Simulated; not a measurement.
## A computed series for CdS: response to strain

Take CdS in the zinc blende structure (space group F-43m, No. 216; a = 5.824 Å) as the base. Axes: x, y, z lie along the cube axes.

Strains are applied to the cell and any free atomic positions relax; under biaxial strain the out-of-plane vector relaxes too.

The values are results of PBEsol, no spin-orbit coupling, not measurements.

Candidates:
(a) biaxial strain −2.47 %, plane normal [110], relaxed out of plane
(b) biaxial strain −2.75 %, plane normal [110], relaxed out of plane
(c) strain tensor (xx, yy, zz, yz, xz, xy) = (+0.82, +2.47, +0.11, +0.58, −1.01, +0.26) %
(d) isotropic strain +5.91 %

Notes on the quantities. energy relative to the base: free energy F.

Order them by energy relative to the base, lowest first.

(c) strain tensor (xx, yy, zz, yz, xz, xy) = (+0.82, +2.47, +0.11, +0.58, −1.01, +0.26) % (+6.9 meV/atom), (a) biaxial strain −2.47 %, plane normal [110], relaxed out of plane (+8.3 meV/atom), (b) biaxial strain −2.75 %, plane normal [110], relaxed out of plane (+10 meV/atom), (d) isotropic strain +5.91 % (+121 meV/atom)

No phonon test of stability was made.
